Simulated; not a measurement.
A 31-atom cell of Cu vacancy + Ta on the Cu site in fcc Cu, charge 0, off equilibrium (a step of a relaxation). Computed with PBE, PAW (plane waves to 420 eV). 6×6×6 shifted k-points, no spin polarisation. The relaxation began from host sites. No random moves were made, so the site's symmetry is held.

```
31
Lattice="7.260 0.000 0.000 0.000 7.260 0.000 0.000 0.000 7.260" Properties=species:S:1:pos:R:3 pbc="T T T"
Ta     0.000     1.815     1.815
Cu     1.815     0.000     1.815
Cu     1.815     1.815     0.000
Cu     0.000     0.000     3.630
Cu     0.000     1.815     5.445
Cu     1.815     0.000     5.445
Cu     1.815     1.815     3.630
Cu     0.000     3.630     0.000
Cu     0.000     5.445     1.815
Cu     1.815     3.630     1.815
Cu     1.815     5.445     0.000
Cu     0.000     3.630     3.630
Cu     0.000     5.445     5.445
Cu     1.815     3.630     5.445
Cu     1.815     5.445     3.630
Cu     3.630     0.000     0.000
Cu     3.630     1.815     1.815
Cu     5.445     0.000     1.815
Cu     5.445     1.815     0.000
Cu     3.630     0.000     3.630
Cu     3.630     1.815     5.445
Cu     5.445     0.000     5.445
Cu     5.445     1.815     3.630
Cu     3.630     3.630     0.000
Cu     3.630     5.445     1.815
Cu     5.445     3.630     1.815
Cu     5.445     5.445     0.000
Cu     3.630     3.630     3.630
Cu     3.630     5.445     5.445
Cu     5.445     3.630     5.445
Cu     5.445     5.445     3.630
```

Question: Which atoms (counted from 1) feel the largest forces, and how much energy is released by the end of this relaxation?

Answer: 
| atom | Fx | Fy | Fz | size (eV/Å) |
|---|---|---|---|---|
| Ta1 | 0.00 | -0.63 | -0.63 | 0.90 |
| Cu7 | 0.32 | 0.01 | 0.37 | 0.49 |
| Cu10 | 0.32 | 0.37 | 0.01 | 0.49 |
| Cu23 | -0.32 | 0.01 | 0.37 | 0.49 |
| Cu26 | -0.32 | 0.37 | 0.01 | 0.49 |
Relaxation lowers the energy by 0.18 eV.
